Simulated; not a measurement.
## Effect of biaxial strain −3.00 %, plane normal [001], relaxed out of plane on PbSe

The reference is PbSe in the rock salt structure (space group Fm-3m, No. 225; a = 6.218 Å). Axes: x, y, z lie along the cube axes.

It is then changed as follows: compressive biaxial strain of 3.00 % in the plane normal to [001], as in epitaxy on a mismatched substrate; the out-of-plane cell vector and the atoms relax.

Level of theory: Kohn–Sham DFT with the PBE functional, run with PAW and 420 eV plane waves, no SOC. Settings: 9×9×9 k-points, 0.05 eV Fermi–Dirac smearing.

```tsv
quantity	base	changed	shift
volume per atom	30.05 Å³	28.46 Å³	-1.59 Å³
shortest interatomic distance	3.109 Å	3.016 Å	-0.093 Å
energy relative to the base (free energy F)	0 meV/atom	+24 meV/atom	+24 meV/atom
band gap	0.43 eV	0.22 eV	-0.21 eV
gap character	–	direct at N	–
valley order (the lowest conduction-band minima on the path, energy above the VBM, named in the base's zone)	L along ⟨111⟩ 0.43 eV; a point along ⟨110⟩, about 0.6 Å⁻¹ from Γ 1.22 eV	L along [1-1-1] 0.22 eV; a point along [1-10], about 0.6 Å⁻¹ from Γ 1.10 eV	–
out-of-plane strain	–	+0.65 %	–
ratio −ε⊥/ε∥	–	0.22	–
mean in-plane stress (compression positive)	–	+4.6 GPa	–
```

With Pb present, leaving out spin-orbit coupling can change the band edges. Whether these cells are dynamically stable was not tested. A zero or small gap of PbSe under biaxial strain −3.00 %, plane normal [001], relaxed out of plane can be the functional's error rather than a property of the material. k-point labels follow each cell's own Brillouin zone.
